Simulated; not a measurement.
InP: response to strain

Take InP in the zinc blende structure (space group F-43m, No. 216; a = 5.960 Å) as the base. Axes: x, y, z lie along the cube axes.

Strains are applied to the cell and any free atomic positions relax; under biaxial strain the out-of-plane vector relaxes too; under stress the whole cell relaxes.

Levels (PAW, earlier PAW set): PBE (420 eV, scalar-relativistic without spin-orbit coupling); r2SCAN (500 eV, scalar-relativistic without spin-orbit coupling).

The base cell above is that of PBE; each level relaxes its own structures.

```tsv
case	band gap, PBE	band gap, r2SCAN
biaxial strain −0.79 %, plane normal [001], relaxed out of plane	0.45 eV	?
biaxial strain +0.48 %, plane normal [111], relaxed out of plane	0.37 eV	0.95 eV
uniaxial strain ε_xx = −3.90 %	0.53 eV	?
uniaxial stress, 5 GPa compression along z	0.11 eV	0.71 eV
uniaxial stress, 3 GPa tension along x	0.22 eV	0.82 eV
```

Task: Some entries are withheld; estimate them.

Result: 
- biaxial strain −0.79 %, plane normal [001], relaxed out of plane, band gap, r2SCAN: 1.04 eV
- uniaxial strain ε_xx = −3.90 %, band gap, r2SCAN: 1.12 eV

PBE lies below r2SCAN in every row, by 0.58 eV to 0.61 eV. They put the cases in the same order.

Stability under load was not tested beyond the relaxation. The small PBE gap of InP under uniaxial stress, 5 GPa compression along z and InP under uniaxial stress, 3 GPa tension along x can change with the level of theory.
